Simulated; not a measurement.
## SiH3 on the 1x1 (10-10) surface of wurtzite ZnO (cut with top plane O + Zn), one in a 2x1 cell, started at the site 'bridge Zn-Zn (span 3.3 Å) #2'

Host crystal: wurtzite ZnO, with a band gap (PBE, scalar-relativistic without spin-orbit coupling).

Calculation: r2SCAN, at the PBE geometry (plane waves to 500 eV, PAW).

Set-up: 36 atoms, 9.4 Å thick at the start under the adsorbate (thin: gaps and levels are the slab's own); mesh 3x4x1; 0.01 eV smearing; dipole correction on; single point; no symmetry held, on the structure that PBE left; spin-polarised, no spin-orbit, no U, no dispersion correction. The starting moment vanished. The cell has an odd number of electrons, so without a moment its highest occupied band is only partly filled: the covered slab is metallic here, though the host has a gap, and the coarse mesh samples that band roughly. The program's check for a lower electronic state was not made. At the end it is bonded to O. In PBE it is, or lies within 0.03 eV of, the lowest of the starts that converged; the order may differ at this level.

```json
{
  "adsorption energy against SiH4(g) − ½ H2(g) at the same level": "-0.48 eV",
  "change_of_the_step_from_the_bottom_to_the_top_vacuum_level_against_the_clean_slab": "-1.63 eV",
  "height of the binding atom over the mean of the host atoms within 0.3 Å of the top one": "1.666 Å",
  "magnetic_moment_of_the_cell": "0.00 μB",
  "nearest_host_atoms_of_the_binding_atom": "O at 1.68 Å, Zn at 3.19 Å, Zn at 3.26 Å",
  "note": "in the relaxation the adsorbate left its starting site by 1.7 Å",
  "cost": "around 25 core-minutes (rough)"
}
```

A negative adsorption energy means that the adsorbate is more stable on the surface than in its reference.
